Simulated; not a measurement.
Start from TiAl (space group P4/mmm, No. 123; relaxed with 0.1 eV smearing).

```xyz
2
Lattice="2.7963 0.0000 0.0000 0.0000 2.7963 0.0000 0.0000 0.0000 4.0381" Properties=species:S:1:pos:R:3 pbc="T T T"
Ti     0.0000     0.0000     0.0000
Al     1.3981     1.3981     2.0191
```

Cartesian axes are those of the cell as printed.

The values are results of PBEsol (plane waves to 420 eV, PAW, without spin-orbit coupling), not measurements.

Base values:

```
Item                            Result
-----------------------------  -------
Shortest interatomic distance  2.796 Å
Pressure                       0.0 GPa
```

Perturbation: the cell is compressed by 3.00 % along x with no lateral relaxation, atoms relaxed at fixed cell.

### Question
Predict the new pressure.

### Answer
The shortest interatomic distance, which lies along x and follows from the imposed strain alone, drops by 0.084 Å (2.796 Å → 2.712 Å); the pressure (mean of the normal stresses, compression positive) goes from zero to 3.9 GPa.

The compressed cell carries an imposed strain. No phonon test of stability was made. All final runs are without spin polarisation.

The program is a quantum-chemistry and plane-wave code.
